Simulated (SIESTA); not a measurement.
**Short convergence ladders for InSb (R3m, 2 atoms in the cell)**

```
CELL_PARAMETERS angstrom
      0.00000     3.23028     3.23028
      3.23028     0.00000     3.23028
      3.23028     3.23028     0.00000
ATOMIC_POSITIONS crystal
  In 0.00447 0.00447 0.00447
  Sb 0.25000 0.25000 0.25000
```

Base method: SIESTA with LDA PW92, numerical atomic orbitals DZP, PseudoDojo LDA standard norm-conserving potentials (rewritten from UPF to PSML).

Base settings: XC.functional = LDA; XC.authors = PW92; potentials = PseudoDojo LDA standard; PAO.BasisSize = DZP; PAO.EnergyShift = 0.01 Ry; MeshCutoff = 350 Ry; kgrid.MonkhorstPack = 7 7 7; OccupationFunction = FD; ElectronicTemperature = 10 meV; MaxSCFIterations = 150.

Core times come from one kind of shared machine, to one figure; runs under 30 s give none.

**The k-point mesh at a smearing width of 0.05 eV**

In this ladder: ElectronicTemperature = 50 meV.

The second cell is the first with its lattice scaled by 0.98.

Only quantities that move along the ladder and can be compared are tabulated.

| kgrid.MonkhorstPack | free energy less the last step's (meV/atom) | energy of the compressed cell less the first (meV/atom) | pressure (GPa) | largest difference of a force vector from the last step's (eV/Å) | core time / last (rough) |
|---|---|---|---|---|---|
| 3 3 3 | 252.04 | 35.49 | 1.40 | 0.075 | – |
| 4 4 4 | 78.04 | 20.68 | 0.27 | 0.029 | – |
| 5 5 5 | 28.66 | 16.30 | -0.07 | 0.014 | – |
| 6 6 6 | 11.94 | 15.01 | -0.17 | 0.008 | – |
| 7 7 7 | 5.40 | 14.49 | -0.21 | 0.005 | – |
| 8 8 8 | 2.62 | 14.27 | -0.23 | 0.003 | – |
| 10 10 10 | 0.70 | 14.13 | -0.24 | 0.001 | 0.5 |
| 14 14 14 | 0.06 | 14.06 | -0.24 | 0.000 | 0.6 |
| 17 17 17 | 0.00 | 14.05 | -0.24 | 0.000 | 1 |

Coarsest kgrid.MonkhorstPack that holds the energy of the compressed cell less the first within 0.2 meV/atom of the last step, with all finer ones: 10 10 10; the step before is off by 0.22 meV/atom.

Coarsest kgrid.MonkhorstPack that holds the free energy within 1 meV/atom of the last step, with all finer ones: 10 10 10; the step before is off by 2.6 meV/atom.

Coarsest kgrid.MonkhorstPack that holds the pressure within 1 GPa of the last step, with all finer ones: 4 4 4; the step before is off by 1.6 GPa.

The energy difference between the two cells stays within 1 meV/atom of the last step's from 6 6 6 on, the total only from 10 10 10 on: much of the error is common to both cells and cancels.

**The width of Fermi-Dirac smearing**

In this ladder: kgrid.MonkhorstPack = 12 12 12.

Narrow widths need finer meshes than wide ones, so the last steps can hold mesh noise.

Only quantities that move along the ladder and can be compared are tabulated; pressure and forces are left out, as mesh noise rules them at narrow widths.

| ElectronicTemperature | free energy less the last step's (meV/atom) |
|---|---|
| 1000 meV | -545.80 |
| 500 meV | -68.48 |
| 300 meV | -11.18 |
| 200 meV | -2.48 |
| 100 meV | -0.21 |
| 50 meV | 0.00 |

Widest ElectronicTemperature that holds the free energy within 1 meV/atom of the last step, with all finer ones: 100 meV; the step before is off by 2.5 meV/atom.

**The width of Methfessel-Paxton smearing**

In this ladder: kgrid.MonkhorstPack = 12 12 12; OccupationFunction = MP; OccupationMPOrder = 1.

Narrow widths need finer meshes than wide ones, so the last steps can hold mesh noise.

Only quantities that move along the ladder and can be compared are tabulated; pressure and forces are left out, as mesh noise rules them at narrow widths.

| ElectronicTemperature | free energy less the last step's (meV/atom) |
|---|---|
| 500 meV | 1.42 |
| 300 meV | 0.24 |
| 200 meV | 0.06 |
| 100 meV | 0.02 |
| 50 meV | 0.00 |

Widest ElectronicTemperature that holds the free energy within 1 meV/atom of the last step, with all finer ones: 300 meV; the step before is off by 1.4 meV/atom.

On the base run: the starting cell has typed, rounded lattice constants, without a prior relaxation at this level. Its lattice was rescaled by up to half a per cent. One atom was moved a little off its site on purpose. Values carry the incompleteness of an atom-centred basis. The run gives no clean gap (levels at the Fermi energy touch, overlap or are partly filled at this smearing), which alone does not show that the compound is a metal.

Left out of this page: 4 runs of the series outside the window shown, repeating another row's setting, or not comparable; 1 run of the series unsound by tests on forces, stress, charge or solver warnings.
